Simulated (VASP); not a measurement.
# K2S: transverse stress against strain

K2S (antifluorite, Fm-3m, 32.885 Å³/atom and stress up to 0.07 GPa in the relaxed cell, cube axes along x, y and z) under an equal strain ε along x and y, with z held. PBEsol in VASP (plane waves, PAW), 480 eV, 8×8×8 Γ-centred mesh, Gaussian smearing 0.05 eV; ions are relaxed, or left where forces stay under 0.02 eV/Å, within the symmetry of each cell. Stress is positive for a compressed cell.

Here s stands for strain and y for stress zz.

| strain (%) | stress zz (GPa) |
|---|---|
| -3.00 | ? |
| -1.50 | 0.48 |
| -1.00 | 0.34 |
| -0.50 | 0.20 |
| 0.00 | 0.07 |
| 0.50 | -0.05 |
| 1.00 | -0.16 |
| 1.50 | -0.27 |

### Question
Using a straight line, estimate the missing y at s = -3.00 from the other rows, showing the fit.

### Answer
Means: s 0, y 0.087. About the means, the sum of products is -1.7500 and the sum of squares of s is 7.0000; the slope is their ratio. Least squares gives y = 0.087 - 0.2500·s. Residuals (row less fit): 0.018, 0.003, -0.012, -0.017, -0.012, 0.003, 0.018; standard error 0.016 (degrees of freedom: 5). The slope gives the elastic constant 2C12 = 25.0 ± 0.6 GPa (± standard error of the fit, which holds the terms cut off). At the withheld row, y = 0.087 - 0.2500 × (-3.0) = 0.837 GPa. The calculation gives 0.99 GPa, 0.153 GPa above the prediction (12.1 % of the range of y in the table). The row lies outside the fitted rows, so this is an extrapolation. From the scatter of the fitted rows alone, a prediction at this place has a standard error of 0.025 GPa, so the miss is 6.1 times that.

A polynomial of degree 2 through the 12 other runs of the series gives 0.98 there, so most of the miss is curvature that the fit leaves out. Rows are the converged runs of the series near zero and its far end, less any whose ions stayed unrelaxed beside relaxed ones; series whose fitted rows scatter by over a few per cent of the range, as at a crossing or softening among them, aren't shown in this form. Most that stay on the fit to the last digits aren't either.
